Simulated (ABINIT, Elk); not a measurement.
An Elk input for a self-consistent single point of FeAl (P1, 2 atoms in the cell) (DFT, PBE, all-electron FP-LAPW, Elk's shipped species files, APW+lo basis with extra local orbitals):

```
tasks
  0

xctype
  20

rgkmax
  8.0

gmaxvr
  16.0

nxlo
  2

lorbcnd
  .true.

lmaxi
  2

swidth
  0.00367493

maxscl
  100

avec
    5.4991030227    0.0000000000    0.0000000000
    0.0000000000    5.4991030227    0.0000000000
    0.0000000000    0.0000000000    5.4991030227

atoms
  2
  'Al.in'
  1
  0.5036130000  0.4976460000  0.5021160000    0.0 0.0 0.0
  'Fe.in'
  1
  -0.0036130000  0.0023540000  -0.0021160000    0.0 0.0 0.0

ngridk
  10 10 10
```

### Question
Translate this input to ABINIT.

### Answer
One input that does it (others would too):

```
# FeAl, JTH v2.0 PBE PAW
pp_dirpath "./"
pseudos "Al.GGA_PBE-JTH.xml, Fe.GGA_PBE-JTH.xml"
acell 5.4991030227 5.4991030227 5.4991030227
rprim
         1.0000000000    0.0000000000    0.0000000000
         0.0000000000    1.0000000000    0.0000000000
         0.0000000000    0.0000000000    1.0000000000
natom 2
ntypat 2
znucl 13 26
typat 1 2
xred
         0.5036130000    0.4976460000    0.5021160000
         0.9963870000    0.0023540000    0.9978840000
ecut 30
pawecutdg 60
occopt 3
tsmear 0.00367493
nband 15
kptopt 1
ngkpt 10 10 10
nshiftk 1
shiftk 0 0 0
nstep 100
tolvrs 1.0e-12
prtwf 0
prtden 0
prtvol 1
```

Basis settings and potentials, where a program has them, do not carry over. This input uses DFT, PBE, plane waves, PAW (JTH v2.0 PBE PAW).

The starting cell has typed, rounded lattice constants, without a prior relaxation at this level. Its atoms were displaced at random from the sites of space group no. 221.
